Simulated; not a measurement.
The parent structure is an 8-atom supercell of AlAs in the zinc blende structure (space group F-43m, No. 216; a = 5.678 Å) at its relaxed geometry.

All numbers come from r2SCAN/PAW, spin-orbit coupling left out.

One neutral defect a cell, atoms relaxed at fixed cell.

One change was made to it. Results:

```json
[
 {"quantity": "largest displacement of a host atom from its site in the perfect cell", "base": "–", "after": "0.30 Å"},
 {"quantity": "pressure", "base": "0.0 GPa", "after": "-12.0 GPa"}
]
```

What was done to the base?
(A) N on a As site
(B) H interstitial (started 2.32 Å from the nearest host atom)
(C) As interstitial (started 2.32 Å from the nearest host atom), symmetric start

A, N on a As site. For comparison, the pressure in the other runs: As interstitial (started 2.32 Å from the nearest host atom), symmetric start gives 10.1 GPa; H interstitial (started 2.32 Å from the nearest host atom) gives 0.6 GPa.

The magnetic state is the one reached from the starting moments; the real material's order can differ, and small cells can't hold many antiferromagnetic ones. The cell is small, so the values are those of an ordered compound at a high defect concentration; dilute-limit values will differ. The mesh was chosen for an insulator and is coarse for the gapless case. Defects with a symmetric start kept the site's symmetry and may sit on a saddle; the others started slightly shaken. Seeded moments were not kept for N on a As site and As interstitial (started 2.32 Å from the nearest host atom).
